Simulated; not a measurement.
# How far PBE and r2SCAN part for CaAlSiH, pressure 0.3 GPa

Consider CaAlSiH (space group P3m1, No. 156; a = 4.143 Å, c = 4.700 Å; a cell from a computed database, its experimental status unchecked).

(Cell as relaxed with PBE.)

Levels (PAW): PBE (420 eV, without spin-orbit coupling); r2SCAN (500 eV, without spin-orbit coupling).

Each level relaxes its own structure.

```
base                      PBE    r2SCAN
-------------------  --------  --------
volume per atom      17.46 Å³  17.44 Å³
lattice parameter a   4.143 Å   4.126 Å
band gap              0.36 eV   0.64 eV
```

The change: cell and atoms relaxed at a pressure of 0.3 GPa.

| quantity | PBE | r2SCAN |
|---|---|---|
| valley order (the lowest conduction-band minima on the path, energy above the VBM, named in the base's zone) | M (1/2, 0, 0) 0.36 eV; K (1/3, 1/3, 0) 0.79 eV; A (0, 0, 1/2) 1.42 eV; H (1/3, 1/3, 1/2) 1.43 eV | (withheld) |
| shift of the gap caused by the change | -0.01 eV | (withheld) |

Problem. What does r2SCAN give?

Solution. 
- valley order (the lowest conduction-band minima on the path, energy above the VBM, named in the base's zone), r2SCAN: M (1/2, 0, 0) 0.63 eV; K (1/3, 1/3, 0) 1.14 eV; A (0, 0, 1/2) 1.76 eV; H (1/3, 1/3, 1/2) 1.86 eV
- shift of the gap caused by the change, r2SCAN: -0.01 eV

Both order the valleys alike; the two agree on the shift of the gap caused by the change. Neither level is exact; r2SCAN is the comparison here, not a measurement.

Load acts through the strain it causes; cell and atoms are relaxed under it. Whether these cells are dynamically stable was not tested.
